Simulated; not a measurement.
# ZnSiP2: response to strain

The reference is ZnSiP$_{2}$ in the chalcopyrite structure (space group I-42d, No. 122; a = 5.306 Å, c = 10.380 Å).

Strains are applied to the cell and any free atomic positions relax.

All numbers come from an electronic-structure code, LDA, PAW, cutoff 420 eV, no spin-orbit coupling.

Notes on the quantities. pressure: mean of the normal stresses, compression positive.

| case | hole mass | volume per atom | pressure | band gap |
|---|---|---|---|---|
| base | 0.17 mₑ along c, 0.36 mₑ across (at Γ) | 18.27 Å³ | 0.00 GPa | 1.11 eV |
| isotropic strain +0.75 % | 0.16 mₑ along c, 0.37 mₑ across (at Γ) | 18.68 Å³ | … | … |
| isotropic strain +1.50 % | 0.15 mₑ along c, 0.38 mₑ across (at Γ) | 19.10 Å³ | -3.96 GPa | 1.22 eV |
| isotropic strain +2.25 % | 0.14 mₑ along c, 0.40 mₑ across (at Γ) | 19.53 Å³ | -5.64 GPa | 1.26 eV |
| isotropic strain +3.00 % | … | 19.96 Å³ | -7.13 GPa | 1.31 eV |

### Question
What belongs in the blanks?

### Answer

- isotropic strain +0.75 %, pressure: -2.09 GPa
- isotropic strain +0.75 %, band gap: 1.17 eV
- isotropic strain +3.00 %, hole mass: 0.13 mₑ along c, 0.42 mₑ across (at Γ)

Masses are band curvatures over ±0.01 Å⁻¹ around the edge. Whether these cells are dynamically stable was not tested.
